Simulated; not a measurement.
# (MgO)7/(ScN)7 rock salt (110) superlattice on MgO

A (110) superlattice of 7 layers of MgO and 7 of ScN (both in the rock salt type), in-plane lattice that of MgO; the cell holds Mg7O7Sc7N7.

Level of theory: PBE (plane waves to 420 eV, PAW). No spin–orbit coupling; PBE gaps are too small against experiment. Its k-point mesh 10×7×2, Fermi–Dirac width 0.01 eV.

```
Property                                                                                                                                                                         Result
------------------------------------------------------------------  -------------------------------------------------------------------------------------------------------------------
period                                                                                                                                                                          22.09 Å
in-plane lattice vector                                                                                                                                                         3.008 Å
PBE gap of the superlattice over the mesh and listed points off it                                                                                                              0.06 eV
band offsets                                                        not given, since the middle of a layer isn't like its bulk (the averaged potential bends, or planes rumple or pair)
```

```
CELL_PARAMETERS angstrom
      3.00776     0.00000     0.00000
      0.00000     4.25361     0.00000
      0.00000     0.00000    22.08909
ATOMIC_POSITIONS crystal
  Mg 0.00000 0.00000 0.99724
  O  0.00000 0.50000 0.99949
  Mg 0.50000 0.50000 0.06776
  O  0.50000 0.00000 0.06713
  Mg 0.00000 0.00000 0.13497
  O  0.00000 0.50000 0.13520
  Mg 0.50000 0.50000 0.20331
  O  0.50000 0.00000 0.20331
  Mg 0.00000 0.00000 0.27165
  O  0.00000 0.50000 0.27141
  Mg 0.50000 0.50000 0.33886
  O  0.50000 0.00000 0.33948
  Mg 0.00000 0.00000 0.40937
  O  0.00000 0.50000 0.40713
  Sc 0.50000 0.50000 0.48126
  N  0.50000 0.00000 0.48129
  Sc 0.00000 0.00000 0.55369
  N  0.00000 0.50000 0.55344
  Sc 0.50000 0.50000 0.62907
  N  0.50000 0.00000 0.62915
  Sc 0.00000 0.00000 0.70331
  N  0.00000 0.50000 0.70331
  Sc 0.50000 0.50000 0.77755
  N  0.50000 0.00000 0.77747
  Sc 0.00000 0.00000 0.85292
  N  0.00000 0.50000 0.85317
  Sc 0.50000 0.50000 0.92536
  N  0.50000 0.00000 0.92532
```
